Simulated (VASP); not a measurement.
**CsBr: transverse stress against strain**

CsBr (CsCl type, Pm-3m, 42.200 Å³/atom and stress up to 0.06 GPa in the relaxed cell, cube axes along x, y and z) under a strain ε along a cube axis (axis z), the other axes held. PBE in VASP (plane waves, PAW), 480 eV, 8×8×8 Γ-centred mesh, Gaussian smearing 0.05 eV; ions are relaxed, or left where forces stay under 0.02 eV/Å, within the symmetry of each cell. Against the start cell, which lies near the measured one, the relaxed cell differs by 6.9 % in volume; the values below rest on it. Stress is positive for a compressed cell.

Here s stands for strain and y for stress xx.

| strain (%) | stress xx (GPa) |
|---|---|
| -3.00 | ? |
| -1.50 | 0.14 |
| -1.00 | 0.11 |
| -0.50 | 0.08 |
| 0.00 | 0.06 |
| 0.50 | 0.03 |
| 1.00 | 0.01 |
| 1.50 | -0.02 |

Fit y of the 7 rows that show it with a straight line. Means: s 0, y 0.059. About the means, the sum of products is -0.36500 and the sum of squares of s is 7.0000; the slope is their ratio. Least squares gives y = 0.059 - 0.0521·s. Residuals (row less fit): 0.003, -0.001, -0.005, 0.001, -0.003, 0.003, -0.001; standard error 0.003 (degrees of freedom: 5). The slope gives the elastic constant C12 = 5.2 ± 0.1 GPa (± standard error of the fit, which holds the terms cut off).

What does the fit predict for y at s = -3.00, and how far is the calculated value from it?

y = 0.059 - 0.0521 × (-3.0) = 0.215 GPa. The calculation gives 0.24 GPa, 0.025 GPa above the prediction (9.6 % of the range of y in the table). The row lies outside the fitted rows, so this is an extrapolation. The scatter of the fitted rows lies at the last printed digit.

Rows are the converged runs of the series near zero and its far end, less any whose ions stayed unrelaxed beside relaxed ones; series whose fitted rows scatter by over a few per cent of the range, as at a crossing or softening among them, aren't shown in this form. Most that stay on the fit to the last digits aren't either.
